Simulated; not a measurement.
Start of a relaxation of (Ga,In)As alloy cell Ga7InAs8 (zinc blende start), prepared with a machine-learned potential:

```
CELL_PARAMETERS angstrom
     -5.81121     5.81118     5.81121
      5.81119    -5.81118     5.81119
      5.81121     5.81118    -5.81121
ATOMIC_POSITIONS crystal
  Ga 0.00159 0.24980 0.75159
  In 0.00296 0.50000 0.49976
  Ga 0.99987 0.75161 0.25160
  Ga 0.25007 0.00155 0.75020
  Ga 0.00020 0.00155 0.00007
  Ga 0.24999 0.24839 0.49825
  Ga 0.25146 0.50000 0.24998
  Ga 0.50160 0.75161 0.74987
  Ga 0.25178 0.75020 0.00178
  Ga 0.49864 0.99845 0.49852
  Ga 0.49576 0.24555 0.24576
  In 0.74976 0.50000 0.75296
  Ga 0.49998 0.50000 0.00146
  Ga 0.75022 0.75445 0.50022
  Ga 0.74852 0.99845 0.24864
  Ga 0.74825 0.24838 0.99999
  As 0.25084 0.50000 0.00084
  As 0.26392 0.76505 0.76417
  As 0.25098 0.00000 0.50097
  As 0.49929 0.24999 0.99923
  As 0.24923 0.24999 0.24929
  As 0.48562 0.50000 0.75077
  As 0.49924 0.75001 0.49930
  As 0.75098 0.00000 0.00098
  As 0.50087 0.00013 0.25087
  As 0.74912 0.23495 0.74887
  As 0.73542 0.50000 0.48542
  As 0.01417 0.76505 0.01392
  As 0.74930 0.75001 0.24924
  As 0.00074 0.99987 0.75074
  As 0.99887 0.23495 0.49912
  As 0.00077 0.50000 0.23562
```

Method: PBE (plane waves to 420 eV, PAW). Spin–orbit coupling is left out. Its k-point mesh 3×3×3, Fermi–Dirac width 0.01 eV.

Held fixed: nothing of the cell; free forces relaxed under 0.03 eV/Å.

Task: What does it relax into, and how much energy is released?

Result: The energy falls by 0.040 eV, and the end has space group Fmm2, which the start had and the run cannot lower.

```
CELL_PARAMETERS angstrom
     -5.79663     5.80267     5.79663
      5.80116    -5.80267     5.80116
      5.79663     5.80267    -5.79663
ATOMIC_POSITIONS crystal
  Ga 0.00184 0.24488 0.75184
  In 0.00215 0.50000 0.49829
  Ga 0.00243 0.75412 0.25169
  Ga 0.25242 0.00399 0.75244
  Ga 0.00244 0.00399 0.00242
  Ga 0.24757 0.24588 0.49831
  Ga 0.25130 0.50000 0.24770
  Ga 0.50169 0.75412 0.75243
  Ga 0.25696 0.75512 0.00696
  Ga 0.49845 0.99601 0.49842
  Ga 0.49413 0.24692 0.24413
  In 0.74829 0.50000 0.75215
  Ga 0.49770 0.50000 0.00130
  Ga 0.74721 0.75308 0.49721
  Ga 0.74842 0.99601 0.24845
  Ga 0.74831 0.24588 0.99757
  As 0.24955 0.50000 0.99955
  As 0.26195 0.76406 0.76345
  As 0.25210 0.00000 0.50210
  As 0.50034 0.25135 0.99893
  As 0.24893 0.25135 0.25034
  As 0.48543 0.50000 0.75014
  As 0.49757 0.74865 0.49899
  As 0.75210 0.00000 0.00210
  As 0.50362 0.00305 0.25362
  As 0.74939 0.23594 0.74789
  As 0.73664 0.50000 0.48664
  As 0.01345 0.76406 0.01195
  As 0.74899 0.74865 0.24757
  As 0.00057 0.99695 0.75057
  As 0.99789 0.23594 0.49939
  As 0.00014 0.50000 0.23543
```
